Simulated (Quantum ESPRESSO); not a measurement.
```xyz
2
Lattice="3.0042 0.0000 0.0000 0.0000 3.0042 0.0000 0.0000 0.0000 3.0042" Properties=species:S:1:pos:R:3 pbc="T T T"
Cr     0.0000     0.0000     0.0000
Cr     1.5021     1.5021     1.5021
```
Moments meant for the start (each program seeds them in its own way; μB, in the order of the atoms Cr Cr): 3.0 3.0.

Method of the run: BLYP, PSlibrary PAW (PBE) pseudopotentials (plane waves; Quantum ESPRESSO 7.5).

The set-up and first iterations of a Quantum ESPRESSO log for Cr (Im-3m, 2 atoms in the cell):

```
     file Cr.pbe-spn-kjpaw_psl.1.0.0.UPF: wavefunction(s)  3S 3P 3D renormalized

     Found identity + ( -0.5000 -0.5000 -0.5000) symmetry
     This is a supercell, fractional translations are disabled
     Message from routine setup:
     using ibrav=0 with symmetry is DISCOURAGED, use correct ibrav instead
     G-vector sticks info
     --------------------
     sticks:   dense  smooth     PW     G-vecs:    dense   smooth      PW
     Sum        1273     561    177                34049    10059    1791

     bravais-lattice index     =            0
     lattice parameter (alat)  =       5.6772  a.u.
     unit-cell volume          =     182.9768 (a.u.)^3
     number of atoms/cell      =            2
     number of atomic types    =            1
     number of electrons       =        28.00
     number of Kohn-Sham states=           18
     kinetic-energy cutoff     =      55.0000  Ry
     charge density cutoff     =     495.0000  Ry
   [... lines left out ...]

     ./Cr.pbe-spn-kjpaw_psl.1.0.0.UPF
     Pseudo is Projector augmented-wave + core cor, Zval = 14.0
     Shape of augmentation charge: PSQ
     Using radial grid of 1183 points,  6 beta functions with:
     Q(r) pseudized with 0 coefficients

     atomic species   valence    mass     pseudopotential
     Cr               14.00    51.99610     Cr( 1.00)

     Starting magnetic structure
     atomic species   magnetization
     Cr              0.214

     48 Sym. Ops., with inversion, found

   Cartesian axes

     site n.     atom                  positions (alat units)
         1        Cr     tau(   1) = (   0.0000000   0.0000000   0.0000000  )
         2        Cr     tau(   2) = (   0.5000000   0.5000000   0.5000000  )

     number of k points=    84  Marzari-Vanderbilt smearing, width (Ry)=  0.0037
                       cart. coord. in units 2pi/alat
        k(    1) = (   0.0357143   0.0357143   0.0357143), wk =   0.0029155
        k(    2) = (   0.0357143   0.0357143   0.1071429), wk =   0.0087464
        k(    3) = (   0.0357143   0.0357143   0.1785714), wk =   0.0087464
   [... 81 lines left out ...]

     Dense  grid:    34049 G-vectors     FFT dimensions: (  45,  45,  45)

     Smooth grid:    10059 G-vectors     FFT dimensions: (  27,  27,  27)

     Initial potential from superposition of free atoms

     starting charge      27.9985, renormalised to      28.0000
     Self-consistent Calculation

     iteration #  1     ecut=    55.00 Ry     beta= 0.40

     Threshold (ethr) on eigenvalues was too large:
     Diagonalizing with lowered threshold

     total energy              =    -497.29759878 Ry
     estimated scf accuracy    <       0.15275928 Ry

     total magnetization       =     2.97 Bohr mag/cell
     absolute magnetization    =     2.97 Bohr mag/cell

     iteration #  2     ecut=    55.00 Ry     beta= 0.40

     total energy              =    -497.34941402 Ry
     estimated scf accuracy    <       0.06167211 Ry

     total magnetization       =     2.46 Bohr mag/cell
     absolute magnetization    =     2.46 Bohr mag/cell

     iteration #  3     ecut=    55.00 Ry     beta= 0.40

     total energy              =    -497.38018137 Ry
     estimated scf accuracy    <       0.05237169 Ry

     total magnetization       =     1.31 Bohr mag/cell
     absolute magnetization    =     1.35 Bohr mag/cell
```

Question: How does the run end?

Answer: The run converged in 26 iterations. Convergence of the loop says nothing yet on basis, mesh or lower states. It ends on: free energy E − TS -6767.7510 eV; Fermi level (on the code's own zero) 16.58 eV; pressure -23.24 GPa; size of the cell's spin moment 0.00 μB. The log goes on:

```
   [... 21 blocks of this kind left out ...]

     iteration # 25     ecut=    55.00 Ry     beta= 0.40

     total energy              =    -497.42052532 Ry
     estimated scf accuracy    <          5.6E-11 Ry

     total magnetization       =     0.00 Bohr mag/cell
     absolute magnetization    =     0.00 Bohr mag/cell

     iteration # 26     ecut=    55.00 Ry     beta= 0.40

     Magnetic moment per site  (integrated on atomic sphere of radius R)
     atom   1 (R=0.357)  charge= 12.3776  magn= -0.0000
     atom   2 (R=0.357)  charge= 12.3778  magn=  0.0000
     End of self-consistent calculation

     Number of k-points >= 100: set verbosity='high' to print the bands.

     the Fermi energy is    16.5826 ev

!    total energy              =    -497.42052532 Ry
     estimated scf accuracy    <          6.9E-12 Ry
     smearing contrib. (-TS)   =       0.00000010 Ry
     internal energy E=F+TS    =    -497.42052542 Ry

     total magnetization       =     0.00 Bohr mag/cell
     absolute magnetization    =     0.00 Bohr mag/cell

     convergence has been achieved in  26 iterations

     Forces acting on atoms (cartesian axes, Ry/au):

     atom    1 type  1   force =     0.00000000    0.00000000    0.00000000
     atom    2 type  1   force =     0.00000000    0.00000000    0.00000000

     Total force =     0.000000     Total SCF correction =     0.000000

          total   stress  (Ry/bohr**3)                   (kbar)     P=     -232.39
  -0.00157979   0.00000000   0.00000000         -232.39        0.00        0.00
   0.00000000  -0.00157979   0.00000000            0.00     -232.39        0.00
   0.00000000   0.00000000  -0.00157979            0.00        0.00     -232.39

   JOB DONE.
```

For comparison: a first run (DFT, PBE, plane waves, PSlibrary PAW (PBE) pseudopotentials) was changed to give this one (input_dft: default → blyp), and from it to this one the pressure goes from -29.96 to -23.24 GPa.

The starting cell comes from a database of computed structures (which also holds hypothetical and non-ambient phases and stackings), without a prior relaxation at this level. Its lattice was rescaled by a random factor within 2.5 % of one. The starting moments vanished: the run ended non-magnetic. Both atoms started with parallel moments, so the antiferromagnetic order that chromium is known for was not tried. It may well lie lower in this stretched cell, and would change the pressure. With a pressure of about -23 GPa the cell is away from its equilibrium volume at this level.

The run was DFT, BLYP, plane waves, PSlibrary PAW (PBE) pseudopotentials. Main settings of its input:

ecutwfc: 55 Ry
ecutrho: 495 Ry
occupations: smearing
smearing: marzari-vanderbilt
degauss: 0.0036749 Ry
nspin: 2
input_dft: blyp
potentials: {Cr: Cr.pbe-spn-kjpaw_psl.1.0.0.UPF}
K_POINTS: automatic 14 14 14 1 1 1
conv_thr: 1e-11 Ry
mixing_beta: 0.4
